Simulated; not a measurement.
```yaml
crystal:
  lattice:
    - [5.69061, 0.00000, 0.00000]
    - [-2.84531, 4.92822, 0.00000]
    - [0.00000, 0.00000, 31.76000]
  atoms:
    - { symbol: Se, position: [0.33333, 0.00000, 0.28726] }
    - { symbol: Se, position: [0.66667, 0.66667, 0.28726] }
    - { symbol: Se, position: [0.00000, 0.33333, 0.28726] }
    - { symbol: W, position: [0.33333, 0.33333, 0.34024] }
    - { symbol: W, position: [0.66667, 0.00000, 0.34024] }
    - { symbol: W, position: [0.00000, 0.66667, 0.34024] }
    - { symbol: Se, position: [0.33333, 0.00000, 0.39401] }
    - { symbol: Se, position: [0.66667, 0.66667, 0.39401] }
    - { symbol: Se, position: [0.00000, 0.33333, 0.39401] }
    - { symbol: Hf, position: [0.66667, 0.66667, 0.48112] }
    - { symbol: Hf, position: [0.00000, 0.33333, 0.48112] }
    - { symbol: Hf, position: [0.33333, 0.00000, 0.48112] }
    - { symbol: Hf, position: [0.66667, 0.00000, 0.55534] }
    - { symbol: Hf, position: [0.00000, 0.66667, 0.55534] }
    - { symbol: Hf, position: [0.33333, 0.33333, 0.55534] }
    - { symbol: Hf, position: [0.66667, 0.66667, 0.63615] }
    - { symbol: Hf, position: [0.00000, 0.33333, 0.63615] }
    - { symbol: Hf, position: [0.33333, 0.00000, 0.63615] }
    - { symbol: Hf, position: [0.66667, 0.00000, 0.70891] }
    - { symbol: Hf, position: [0.00000, 0.66667, 0.70891] }
    - { symbol: Hf, position: [0.33333, 0.33333, 0.70891] }
```

These are PBE+D3(BJ) (plane waves to 420 eV, PAW) values and carry that method's errors. Scalar-relativistic, without spin–orbit coupling; with elements this heavy it can move edges by tenths of an eV. Its k-point mesh 9×9×1, Fermi–Dirac width 0.05 eV. A dipole correction is on.

Name the layers and their stacking, and give its binding and band alignment.

Hf-slab (√3×√3) on WSe2 (√3×√3), started at antiparallel, no shift (WSe2 trigonal-prismatic (1H); with Se of the lower layer towards Hf of the upper; layers strained to one cell); heights relaxed from a spacing of 2.9 Å, with the sideways registry held at Hf directly atop Se, so this need not be a minimum against sliding and another registry can bind more strongly.
```
Item                                                                                                                                                                      Result
----------------------------------------------------------------------------------  --------------------------------------------------------------------------------------------
step of the vacuum level across the stack (top less bottom)                                                                                                             +0.13 eV
in-plane strain of Hf-slab against the same thin slab relaxed alone                                                                                                       +4.3 %
interaction energy of the frozen layers                                                                                                                             -94.9 meV/Å²
interaction energy without the D3 term at this geometry                                                                                                             -45.8 meV/Å²
work functions of the lower and upper faces                                                                                                                     4.13 and 4.26 eV
estimate of the barrier from a rigid shift of the sheet's edges                     withheld, since binding this strong or this close can mix the sheet's bands with the metal's
work function of the free Hf-slab face                                                                                                                                   4.29 eV
electron barrier by the Schottky–Mott rule, from the layers frozen as in the stack                                                                                       0.87 eV
```
